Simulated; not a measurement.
HfN, response to strain

The parent structure is HfN in the rock salt structure (space group Fm-3m, No. 225; a = 4.5482 Å; relaxed with 0.1 eV smearing). Axes: x, y, z lie along the cube axes.

Strains are applied to the cell and any free atomic positions relax.

Level of theory: PBE, PAW, cutoff 420 eV, spin-orbit coupling left out.

Notes on the quantities. energy relative to the base: free energy F; pressure: mean of the normal stresses, compression positive.

| change | energy relative to the base | pressure |
|---|---|---|
| base | 0 meV/atom | 0.0 GPa |
| tensor shear ε_xy = +1.43 % | +3.5 meV/atom | 0.1 GPa |
| tensor shear ε_xy = +0.86 % | +1.3 meV/atom | 0.0 GPa |
| tensor shear ε_xy = +1.71 % | +5.1 meV/atom | 0.1 GPa |
| tensor shear ε_xy = +0.29 % | +0.1 meV/atom | 0.0 GPa |
| tensor shear ε_xy = +0.57 % | +0.6 meV/atom | 0.0 GPa |
| tensor shear ε_xy = +1.14 % | +2.3 meV/atom | 0.0 GPa |
| tensor shear ε_xy = +2.00 % | ___ | 0.1 GPa |

Q: Some entries are withheld; estimate them.

A: 
- tensor shear ε_xy = +2.00 %, energy relative to the base: +6.9 meV/atom

Stability against distortions was not tested. The final runs are not spin-polarised. An odd electron count without spin: HfN.
